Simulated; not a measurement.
**How far PBE and PBEsol part for ZnCu2SnS4**

Base system: ZnCu2SnS4 (space group I-4, No. 82; a = 5.468 Å, c = 10.935 Å).

(Cell as relaxed with PBE.)

Levels (PAW): PBE (420 eV, no spin-orbit coupling); PBEsol (420 eV, scalar-relativistic without spin-orbit coupling).

Each level relaxes its own structure.

```json
[
 {"quantity": "volume per atom", "PBE": "20.44 Å³", "PBEsol": "?"},
 {"quantity": "lattice parameter a", "PBE": "5.468 Å", "PBEsol": "?"},
 {"quantity": "lattice parameter c", "PBE": "10.935 Å", "PBEsol": "?"}
]
```

### Question
What does PBEsol give?

### Answer

- volume per atom, PBEsol: 19.41 Å³
- lattice parameter a, PBEsol: 5.374 Å
- lattice parameter c, PBEsol: 10.754 Å

PBE's volume per atom lies 1.03 Å³ above PBEsol's (5.3 %); PBE's lattice parameter a lies 0.0946 Å above PBEsol's (1.8 %); PBE's lattice parameter c lies 0.181 Å above PBEsol's (1.7 %). Neither level is exact; PBEsol is the comparison here, not a measurement.

Whether these cells are dynamically stable was not tested. All final runs are without spin polarisation.
